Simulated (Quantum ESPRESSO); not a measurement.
Quantum ESPRESSO 7.5, DFT, PBE, plane waves, PseudoDojo 0.5 standard norm-conserving PBE (local tails restored to the Coulomb form): WSe2 sheet, 1x1, atoms displaced, 3 atoms. Basis and mesh were picked for this test and aren't claimed converged.

```yaml
cell: 3.28, 3.28, 17.34 Å; 90, 90, 120°
distance_to_the_nearest_atom: 2.44 to 2.53 Å
task: scf
k mesh: 5×5×1
ecutwfc: 86 Ry
ecutrho: 344 Ry
occupations: fixed
conv_thr: 3e-09 Ry
tprnfor: true
tstress: false
k-point pools (-nk): 8
diagonalization: david (default)
k-points computed: 13
bands: 23
electrons: 46
G-vectors of the density: 117625
FFT grid: 40×40×200
```

One run each.

All on 8 ranks. Base settings, kept where nothing else is said: mixing_mode = plain (default), mixing_beta = 0.7 (default), mixing_ndim = 8 (default). The settings tried:
- mixing_beta = 1
- mixing_mode = TF, mixing_beta = 1
- mixing_mode = TF, mixing_beta = 0.4
- mixing_beta = 0.2
- mixing_mode = TF
- the base settings
- mixing_beta = 0.1
- mixing_mode = TF, mixing_beta = 0.2
- mixing_beta = 0.4
- mixing_mode = TF, mixing_beta = 0.1
- mixing_mode = local-TF, mixing_beta = 0.1
- mixing_mode = local-TF, mixing_beta = 0.4
- mixing_ndim = 4
- mixing_ndim = 16
- mixing_ndim = 2
- mixing_mode = local-TF
- mixing_mode = local-TF, mixing_beta = 0.2

Question: Name the extremes by SCF iterations: fewest, most, and any that don't converge.

Answer: Fewest SCF iterations, with those close behind: the base settings (14); mixing_ndim = 4 (15); mixing_ndim = 16 (15); mixing_beta = 0.2 (16); mixing_beta = 0.4 (16); mixing_beta = 1 (16); mixing_mode = local-TF (17). Most among those that reach the base run's result: mixing_mode = TF, mixing_beta = 0.1 (83). All converged.

```tsv
setting	SCF iterations	end
the base settings	14	converged
mixing_ndim = 4	15	converged
mixing_ndim = 16	15	converged
mixing_beta = 0.2	16	converged
mixing_beta = 0.4	16	converged
mixing_beta = 1	16	converged
mixing_mode = local-TF	17	converged
mixing_mode = local-TF, mixing_beta = 0.4	21	converged
mixing_beta = 0.1	22	converged
mixing_ndim = 2	23	converged
mixing_mode = local-TF, mixing_beta = 0.2	25	converged
mixing_mode = TF	28	converged
mixing_mode = TF, mixing_beta = 1	29	converged
mixing_mode = TF, mixing_beta = 0.4	39	converged
mixing_mode = local-TF, mixing_beta = 0.1	42	converged
mixing_mode = TF, mixing_beta = 0.2	58	converged
mixing_mode = TF, mixing_beta = 0.1	83	converged
```
